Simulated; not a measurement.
Subject: the strain energy of InP, cell A over cell B. The value is E(A) − E(B), in meV per atom.

A: InP (wurtzite, P6₃mc), 4 atoms in the cell, strained: lattice held at the given values; this is a cell whose start was taken from, or built on, an entry of a structure database, and that this text hasn't matched to a measured one, k-point mesh 9×9×4 on the run's own vectors.
```
InP
1.0
    4.00139     0.00000     0.00000
   -2.00069     3.46530     0.00000
    0.00000     0.00000     6.97679
In P
2 2
Direct
  0.66667   0.33333   0.50590
  0.33333   0.66667   0.00590
  0.66667   0.33333   0.86910
  0.33333   0.66667   0.36910
```

B: InP (wurtzite, P6₃mc), 4 atoms in the cell, strained: lattice held at the given values; this is a cell whose start was taken from, or built on, an entry of a structure database, and that this text hasn't matched to a measured one, k-point mesh 8×8×5 on the run's own vectors.
```yaml
crystal:
  lattice:
    - [4.16811, 0.00000, 0.00000]
    - [-2.08405, 3.60969, 0.00000]
    - [0.00000, 0.00000, 6.83999]
  atoms:
    - { symbol: In, position: [0.66667, 0.33333, 0.50020] }
    - { symbol: In, position: [0.33333, 0.66667, 0.00020] }
    - { symbol: P, position: [0.66667, 0.33333, 0.87480] }
    - { symbol: P, position: [0.33333, 0.66667, 0.37480] }
```

All numbers come from an electronic-structure code, plane waves with PAW, the program's default PAW set, cutoff 420 eV, 500 eV for r2SCAN. The structures are at rest with PBE, within the held lattices; other levels are single points on them. HSE06 runs on coarser k-point meshes, mended by the PBE difference between the two meshes. Neutral cells; Fermi-Dirac smearing of at most 0.05 eV in the solids, energies taken to zero width. The lattices are those relaxed with PBE or held as stated, so at other levels the solids can be strained, which adds to the spread. A dispersion term (D3(BJ), or D4 for r2SCAN) was computed beside these levels and is taken off wherever the name lacks it. The PAW files were made for PBE and serve at the other functionals too. Space groups of crystals are read within 0.01 Å. Static lattices, no vibrational contributions. Spin-orbit coupling is left out.

### Question
Give the value at the level r2SCAN.

### Answer
41 meV/atom for A less B, so InP (wurtzite, P6₃mc) (B) lies lower.

### Question
How does the value move with the functional?

### Answer
```json
[
 {"Functional": "PBE", "value (meV/atom)": "55", "less r2SCAN": "14"},
 {"Functional": "HSE06", "value (meV/atom)": "40", "less r2SCAN": "-1"}
]
```

The levels shown span 15 meV/atom, from HSE06 (40) to PBE (55).
